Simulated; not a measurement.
# Al, response to strain

Take Al in the fcc (Cu type) structure (space group Fm-3m, No. 225; relaxed with 0.1 eV smearing) as the base.

```
Al
1.0
    0.00000     1.99683     1.99683
    1.99683     0.00000     1.99683
    1.99683     1.99683     0.00000
Al
1
Direct
  0.00000   0.00000   0.00000
```

Cartesian axes are those of the cell as printed.

Strains are applied to the cell and any free atomic positions relax.

All numbers come from r2SCAN (PAW, no SOC).

Candidates:
(a) uniaxial strain ε_zz = +3.00 %
(b) uniaxial strain ε_zz = +1.50 %
(c) uniaxial strain ε_zz = +2.00 %
(d) uniaxial strain ε_zz = +2.50 %

Notes on the quantities. energy relative to the base: free energy F.

**Question.** Order them by energy relative to the base, highest first.

**Answer.** (a) uniaxial strain ε_zz = +3.00 % (+5.6 meV/atom), (d) uniaxial strain ε_zz = +2.50 % (+3.9 meV/atom), (c) uniaxial strain ε_zz = +2.00 % (+2.5 meV/atom), (b) uniaxial strain ε_zz = +1.50 % (+1.4 meV/atom)

Whether these cells are dynamically stable was not tested.
